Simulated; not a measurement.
Step 4 of a relaxation of a melt-quenched model of amorphous In₉Ga₉Zn₉O₃₇Sr. It is a model cell: composition and starting density were chosen by hand, and all elements were melted together.

```yaml
crystal:
  lattice:
    - [9.54462, -0.13167, -0.01120]
    - [-0.13167, 9.23343, 0.18538]
    - [-0.01120, 0.18538, 9.40532]
  atoms:
    - { symbol: In, position: [0.96610, 0.83991, 0.48760] }
    - { symbol: In, position: [0.66991, 0.07957, 0.37050] }
    - { symbol: In, position: [0.59630, 0.75234, 0.36101] }
    - { symbol: In, position: [0.10674, 0.47793, 0.35419] }
    - { symbol: In, position: [0.74325, 0.24421, 0.78991] }
    - { symbol: In, position: [0.29821, 0.94560, 0.08260] }
    - { symbol: In, position: [0.76746, 0.47653, 0.36034] }
    - { symbol: In, position: [0.06485, 0.44949, 0.75070] }
    - { symbol: In, position: [0.27497, 0.30991, 0.04956] }
    - { symbol: Ga, position: [0.65501, 0.92925, 0.02907] }
    - { symbol: Ga, position: [0.93776, 0.20440, 0.52210] }
    - { symbol: Ga, position: [0.13327, 0.64537, 0.02626] }
    - { symbol: Ga, position: [0.40274, 0.60704, 0.81235] }
    - { symbol: Ga, position: [0.28754, 0.68702, 0.49927] }
    - { symbol: Ga, position: [0.21439, 0.11080, 0.40139] }
    - { symbol: Ga, position: [0.25079, 0.91845, 0.66363] }
    - { symbol: Ga, position: [0.45049, 0.10781, 0.83290] }
    - { symbol: Ga, position: [0.06411, 0.10504, 0.80685] }
    - { symbol: Zn, position: [0.45332, 0.63424, 0.12841] }
    - { symbol: Zn, position: [0.66514, 0.92111, 0.65669] }
    - { symbol: Zn, position: [0.33223, 0.30144, 0.62629] }
    - { symbol: Zn, position: [0.44980, 0.41261, 0.34723] }
    - { symbol: Zn, position: [0.71754, 0.57873, 0.67362] }
    - { symbol: Zn, position: [0.90247, 0.78276, 0.18494] }
    - { symbol: Zn, position: [0.91619, 0.81455, 0.83340] }
    - { symbol: Zn, position: [0.59882, 0.27883, 0.10182] }
    - { symbol: Zn, position: [0.72057, 0.56945, 0.99646] }
    - { symbol: O, position: [0.49799, 0.85144, 0.14293] }
    - { symbol: O, position: [0.32005, 0.68834, 0.97219] }
    - { symbol: O, position: [0.61854, 0.56009, 0.49359] }
    - { symbol: O, position: [0.27077, 0.32245, 0.41726] }
    - { symbol: O, position: [0.88004, 0.08059, 0.87573] }
    - { symbol: O, position: [0.10101, 0.26065, 0.92942] }
    - { symbol: O, position: [0.01957, 0.06634, 0.41501] }
    - { symbol: O, position: [0.00874, 0.61908, 0.87987] }
    - { symbol: O, position: [0.10086, 0.82379, 0.10432] }
    - { symbol: O, position: [0.70229, 0.08463, 0.14177] }
    - { symbol: O, position: [0.07977, 0.24238, 0.65068] }
    - { symbol: O, position: [0.38191, 0.62636, 0.34341] }
    - { symbol: O, position: [0.75919, 0.36109, 0.98979] }
    - { symbol: O, position: [0.81264, 0.77558, 0.65092] }
    - { symbol: O, position: [0.94518, 0.63949, 0.34225] }
    - { symbol: O, position: [0.19182, 0.85652, 0.46371] }
    - { symbol: O, position: [0.05720, 0.92288, 0.71052] }
    - { symbol: O, position: [0.85024, 0.41486, 0.67164] }
    - { symbol: O, position: [0.44367, 0.42331, 0.12740] }
    - { symbol: O, position: [0.92893, 0.33027, 0.35933] }
    - { symbol: O, position: [0.54560, 0.92496, 0.48299] }
    - { symbol: O, position: [0.14143, 0.56039, 0.55558] }
    - { symbol: O, position: [0.29773, 0.43584, 0.78688] }
    - { symbol: O, position: [0.43652, 0.15079, 0.02323] }
    - { symbol: O, position: [0.21897, 0.11529, 0.20237] }
    - { symbol: O, position: [0.31999, 0.08965, 0.57156] }
    - { symbol: O, position: [0.59564, 0.97488, 0.84198] }
    - { symbol: O, position: [0.76690, 0.12029, 0.57721] }
    - { symbol: O, position: [0.59200, 0.59861, 0.83523] }
    - { symbol: O, position: [0.79617, 0.88248, 0.33641] }
    - { symbol: O, position: [0.61949, 0.29620, 0.32494] }
    - { symbol: O, position: [0.36468, 0.75094, 0.67023] }
    - { symbol: O, position: [0.13339, 0.47206, 0.13613] }
    - { symbol: O, position: [0.52645, 0.25729, 0.72435] }
    - { symbol: O, position: [0.27248, 0.00895, 0.84921] }
    - { symbol: O, position: [0.66858, 0.60749, 0.19780] }
    - { symbol: O, position: [0.79542, 0.79015, 0.00381] }
    - { symbol: Sr, position: [0.93878, 0.19205, 0.12030] }
```

The numbers are results of PBE, scalar-relativistic without spin-orbit coupling (plane waves to 420 eV, PAW), not measurements. Sampling: the zone centre alone; Fermi-Dirac width 0.02 eV; no spin polarisation.

What forces act on the atoms?


```csv
atom,Fx,Fy,Fz
In1,-0.11,-0.13,0.04
In2,-0.06,-0.03,-0.04
In3,0.04,-0.05,0.00
In4,0.04,0.05,0.08
In5,-0.05,0.18,-0.19
In6,0.04,-0.14,-0.01
In7,-0.02,0.04,0.08
In8,-0.06,0.08,0.06
In9,0.04,-0.04,-0.05
Ga10,0.00,-0.13,0.07
Ga11,-0.26,0.18,0.11
Ga12,0.06,0.04,0.01
Ga13,0.00,-0.07,0.05
Ga14,-0.03,-0.06,-0.01
Ga15,0.16,-0.12,0.07
Ga16,0.01,0.05,-0.07
Ga17,-0.08,0.05,-0.01
Ga18,0.06,-0.02,0.08
Zn19,-0.04,-0.01,-0.17
Zn20,0.04,-0.02,-0.04
Zn21,0.08,0.00,0.09
Zn22,0.02,0.00,0.01
Zn23,0.06,-0.08,0.07
Zn24,0.04,-0.02,-0.01
Zn25,-0.01,-0.10,-0.04
Zn26,-0.07,-0.07,0.01
Zn27,0.04,0.00,-0.02
O28,0.04,0.02,-0.01
O29,0.00,-0.02,0.02
O30,-0.01,0.01,-0.05
O31,-0.02,0.05,-0.07
O32,-0.01,0.04,0.04
O33,-0.06,-0.05,0.01
O34,0.18,-0.15,-0.21
O35,-0.01,0.01,-0.10
O36,-0.02,0.03,0.07
O37,0.10,0.00,0.00
O38,0.07,0.00,0.01
O39,-0.07,-0.03,0.06
O40,-0.05,0.00,0.04
O41,0.01,0.05,-0.04
O42,0.03,0.07,0.04
O43,-0.02,0.05,-0.03
O44,-0.03,0.01,-0.03
O45,0.06,0.05,0.01
O46,0.03,0.08,0.05
O47,0.03,-0.02,-0.08
O48,-0.02,0.01,0.03
O49,0.00,0.04,-0.05
O50,-0.09,0.01,-0.01
O51,0.01,0.05,0.02
O52,-0.07,0.09,0.01
O53,-0.15,-0.01,-0.12
O54,-0.09,-0.07,0.03
O55,0.02,-0.01,-0.04
O56,0.02,0.10,-0.02
O57,0.05,0.02,0.05
O58,-0.05,-0.05,-0.03
O59,0.02,-0.02,-0.05
O60,0.02,-0.07,0.02
O61,0.04,-0.04,0.04
O62,0.10,0.08,0.09
O63,-0.01,-0.06,0.05
O64,-0.07,0.11,0.01
Sr65,0.05,0.07,0.07
```
(forces in eV/Å)
